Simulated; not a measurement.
The starting structures come from a database of crystals and need not be the phases stable at ambient conditions.

Inside the gap of an insulator the Bloch states are evanescent, with a wavenumber k + iκ along the transport direction.

Data:

```
RbI
1.0
    5.22010     0.00000     0.00000
    0.00000     7.38233     0.00000
    2.61005     3.69116     2.61005
Rb I
1 1
Direct
  0.00000   0.00000   0.00000
  0.00000   0.50000   0.00000
```

The cell is taken as given.

Transport runs along the normal of the first two printed cell vectors, the (110) plane of the conventional cell.

The gap is the functional's own. No spin-orbit coupling. Mid-gap values are those at the computed energy nearest the middle.

**Question.** Compute, with r2SCAN, the band gap and the smallest decay constant κ at mid-gap.

**Answer.** Gap 4.47 eV on a 12×12×12 mesh; κ = 0.327 1/Å, at the zone centre.
